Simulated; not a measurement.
Defect: interstitial Al in wurtzite AlN, charge state +1. The step: several atoms move together, Al the farthest; the atom moves 1.82 Å along (0.44, 0.63, -0.10) of the unit cell; the moving atom starts with neighbours Al at 2.38; N at 1.89, 2 N at 1.92, N at 2.45 Å and ends with 3 Al at 2.39; N at 1.87, 2 N at 1.97 Å. A PBE band (plane-wave PAW, the Γ point alone, 72 host sites, 274 SCF runs with any check of the saddle's order, static, no finite-size correction) gives a forward barrier of 1.19 eV. The program found a first-order saddle point. The charge state is imposed; whether it is stable for some Fermi level was not computed. Sites that were not tried may lie lower.

Single points at the band's start and saddle point can refine it. Rough cost of one point, in units of the band's mean SCF on the same machine:

```
Level                                                     Cost of one point
--------------------------------------------------------  -----------------
PBE, a 2×2×2 k-point mesh shifted by half a step along c            about 6
r2SCAN at 500 eV, the Γ point alone                                 about 5
```

Question: Which of these move the barrier by more than 0.1 eV, and how far does each move it?

Answer: PBE, a 2×2×2 k-point mesh shifted by half a step along c: +0.66 eV; r2SCAN at 500 eV, the Γ point alone: +0.36 eV. Each functional is compared with PBE at the same k-points. At the saddle point on the shifted mesh, the highest filled level lies 4.48 eV above the host's valence band top, close to the host's gap of 4.56 eV on that mesh. The mesh leaves out Γ, where wurtzite AlN has its conduction band minimum, so the electrons in this level may belong partly to the conduction band, and the barrier on this mesh need not be converged either. The large shift with the mesh shows that the Γ-point barrier is not converged in this cell, so the r2SCAN shift, taken at the Γ point alone, may differ on a denser mesh. All points keep the geometries of the Γ-point PBE band; the saddle was not relaxed again.

The program is a quantum-chemistry and plane-wave code.
